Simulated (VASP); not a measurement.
## ZnS: energy against the displacement of an atom

ZnS (zinc blende, F-43m, 18.594 Å³/atom and stress up to 0.13 GPa in the relaxed cell, cube axes along x, y and z) under a displacement u of the S atom at (1.325, 1.325, 1.325) Å, one of 2 in the cell, and of all its periodic images, along (1, 1, 1). LDA in VASP (plane waves, PAW), 480 eV, 10×10×10 Γ-centred mesh, Gaussian smearing 0.05 eV; the cell and the other atoms are held. Against the start cell, which lies near the measured one, the relaxed cell differs by -6.1 % in volume; the values below rest on it.

Here u stands for displacement and y for E less E0.

| displacement (Å) | E less E0 (meV/cell) |
|---|---|
| -0.180 | ? |
| -0.070 | 18.4 |
| -0.040 | 5.7 |
| -0.020 | 1.4 |
| 0.000 | 0.0 |
| 0.020 | 1.3 |
| 0.040 | 5.1 |
| 0.070 | 14.8 |

Fit y of the 7 rows that show it with a parabola. Least squares gives y = -0.01 - 20.14·u + 3388.9·u². Residuals (row less fit): 0.39, -0.52, -0.35, 0.01, 0.36, 0.49, -0.39; standard error 0.52 (degrees of freedom: 4). Twice the quadratic coefficient is the force constant of this zone-centre displacement, 6.8 ± 0.2 eV/Å².

Problem. Predict the withheld y at u = -0.180 from the fit, and compare with the calculation.

Solution. y = -0.01 - 20.14 × (-0.18) + 3388.9 × (-0.18)² = 113.42 meV/cell. The calculation gives 144.8 meV/cell, 31.38 meV/cell above the prediction (21.7 % of the range of y in the table). The row lies outside the fitted rows, so this is an extrapolation. From the scatter of the fitted rows alone, a prediction at this place has a standard error of 3.21 meV/cell, so the miss is 9.8 times that.

A polynomial of degree 3 through the 12 other runs of the series gives 141.8 there, so most of the miss is curvature that the fit leaves out. Rows are the converged runs of the series near zero and its far end, less any whose ions stayed unrelaxed beside relaxed ones; series whose fitted rows scatter by over a few per cent of the range, as at a crossing or softening among them, aren't shown in this form. Most that stay on the fit to the last digits aren't either.
